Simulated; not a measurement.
Amorphous silicon nitride (Si36N48), 84 atoms at 2.87 g/cm³, one PBE-relaxed geometry, zone centre. Methods: PBE, scalar-relativistic without spin-orbit coupling; r2SCAN, scalar-relativistic without spin-orbit coupling. Plane waves to 420 eV (r2SCAN 500 eV). At PBE the levels at both edges of the gap are localised (band-tail or defect states), and the nearest spread-out levels lie 2.9 eV apart at the zone centre. The higher rungs were started with moments on some atoms, which died out.

The cell was made by melting and quenching with the CHGNet potential and then relaxed with DFT. N atoms were pushed apart under 1.9 Å during the dynamics, to hinder bonds among them. The hot cell started wider than the set density and was brought back towards it in steps. It is the lowest in DFT energy of 2 quenches. It is a model cell: composition and starting density were chosen by hand, and all elements were melted together. No dispersion term was used. Its density started from a set value of 2.87 and ended at 2.87 g/cm³. The simulated quench (nominally 600 K/ps over its main leg) is rapid and tends to freeze in more defects than a deposited or slowly cooled glass has. Values belong to this one cell and scatter from quench to quench. The volume was held where the preparation left it, at a PBE pressure of -1.4 GPa (tension). Stress components on the final sampling reach 3.6 GPa.

The relaxation ran on the zone centre alone. At PBE the gap between localised states is 1.81 eV on a 2×2×2 Γ-centred mesh, and the spacing at the zone centre alone 1.89 eV.

Question: What zone-centre spacing does r2SCAN give, roughly?

Answer: 2.23 eV (+0.34 eV against PBE).

The highest filled and the lowest empty state spread over these numbers of atoms (participation numbers): PBE: 4.9 and 4.8; r2SCAN: 4.9 and 4.6.
